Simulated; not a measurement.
Consider HfO$_{2}$ in the fluorite structure (space group Fm-3m, No. 225; a = 5.044 Å). Axes: x, y, z lie along the cube axes.

Calculations: PBEsol (PAW; 420 eV plane waves; without spin-orbit coupling).

The change: every lattice vector is stretched by 3.00 %, atoms relaxed at fixed cell.

Task: Predict the stress tensor and what it implies for the stiffness.

Result: Stress of the strained cell less that of the base (GPa, compression positive):
```
 -19.45    0.00    0.00
   0.00  -19.45    0.00
   0.00    0.00  -19.45
```

Then B = −ΔP/(ΔV/V₀) with ΔV/V₀ = 0.0927 gives secant stiffness values (nonlinear terms included at this strain): B ≈ 210 GPa.

As a check, the harmonic strain energy −½ V₀ Δσ:ε is 58 meV/atom; the computed energy rise is 65 meV/atom.

No phonon test of stability was made. This is not the structure that HfO2 has at room temperature and ambient pressure.
